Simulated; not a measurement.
## NaI: biaxial strain −1.67 %, plane normal [111], relaxed out of plane

The reference is NaI in the rock salt structure (space group Fm-3m, No. 225; a = 6.402 Å). Axes: x, y, z lie along the cube axes.

Perturbation: biaxial strain −1.67 %, plane normal [111], relaxed out of plane (Cartesian); in-plane vectors clamped, the third vector and the atoms free.

Calculations: PBEsol (PAW, no SOC). k-mesh 9×9×9 (Γ-centred); smearing 0.05 eV (Fermi–Dirac).

The volume per atom decreases by 0.57 Å³ to 32.23 Å³ and the space group changes from Fm-3m (No. 225) to R-3m (No. 166). The shortest interatomic distance decreases by 0.018 Å (3.201 Å → 3.183 Å) and the energy increases by 1.6 meV/atom. The pressure (mean of the normal stresses, compression positive) increases by 3.1 kbar to 3.2 kbar and the band gap shrinks by 0.014 eV (3.60 eV → 3.58 eV). The gap character stays direct at Γ and the valence-band top at Γ (three highest levels, from the VBM) changes from 0.00, 0.00, 0.00 eV to 0.00, 0.00, -0.16 eV. The valley order (the lowest conduction-band minima on the path, energy above the VBM, named in the base's zone) becomes Γ 3.58 eV; X along [010] 4.42 eV; L along [1-1-1] 4.88 eV; L along [111] 5.00 eV (base: Γ 3.60 eV; X along ⟨100⟩ 4.47 eV; L along ⟨111⟩ 4.96 eV) and the out-of-plane strain is +1.63 %. The ratio −ε⊥/ε∥ is 0.97 and the mean in-plane stress (compression positive) amounts to +0.5 GPa.

Final structure (turned so that z lies along the plane normal):

```xyz
2
Lattice="4.4514 0.0000 0.0000 2.2257 3.8550 0.0000 2.2257 -1.2850 3.7564" Properties=species:S:1:pos:R:3 pbc="T T T"
Na     0.0000     0.0000     0.0000
I      2.2257     1.2850     1.8782
```

Cost of the whole job for the changed cell (relaxation, final SCF and bands): around 27 core-seconds (rough).

Spin-orbit coupling, missing from the scalar runs, can matter with I. No phonon test of stability was made. k-point labels follow each cell's own Brillouin zone.
